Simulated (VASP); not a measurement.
AlN: energy against the displacement of an atom

AlN (zinc blende, F-43m, 10.266 Å³/atom and stress up to 0.11 GPa in the relaxed cell, cube axes along x, y and z) under a displacement u of the N atom at (1.087, 1.087, 1.087) Å, one of 2 in the cell, and of all its periodic images, along (1, 1, 1). LDA in VASP (plane waves, PAW), 600 eV, 12×12×12 Γ-centred mesh, Gaussian smearing 0.05 eV; the cell and the other atoms are held.

Here u stands for displacement and y for E less E0.

```csv
displacement (Å),E less E0 (meV/cell)
-0.070,41.5
-0.040,12.9
-0.020,3.1
0.000,0.0
0.020,2.9
0.040,11.3
0.070,33.0
0.180,?
```

Fit y of the 7 rows that show it with a parabola. Least squares gives y = -0.04 - 48.04·u + 7608.7·u². Residuals (row less fit): 0.89, -1.16, -0.86, 0.04, 0.86, 1.09, -0.88; standard error 1.18 (degrees of freedom: 4). Twice the quadratic coefficient is the force constant of this zone-centre displacement, 15.2 ± 0.5 eV/Å².

Problem. What does the fit predict for y at u = 0.180, and how far is the calculated value from it?

Solution. y = -0.04 - 48.04 × 0.18 + 7608.7 × 0.18² = 237.83 meV/cell. The calculation gives 182.5 meV/cell, 55.33 meV/cell below the prediction (30.3 % of the range of y in the table). The row lies outside the fitted rows, so this is an extrapolation. From the scatter of the fitted rows alone, a prediction at this place has a standard error of 7.35 meV/cell, so the miss is 7.5 times that.

A polynomial of degree 3 through the 12 other runs of the series gives 175.9 there, so most of the miss is curvature that the fit leaves out. AlN is here a metastable form; wurtzite is the usual one. Rows are the converged runs of the series near zero and its far end, less any whose ions stayed unrelaxed beside relaxed ones; series whose fitted rows scatter by over a few per cent of the range, as at a crossing or softening among them, aren't shown in this form. Most that stay on the fit to the last digits aren't either.
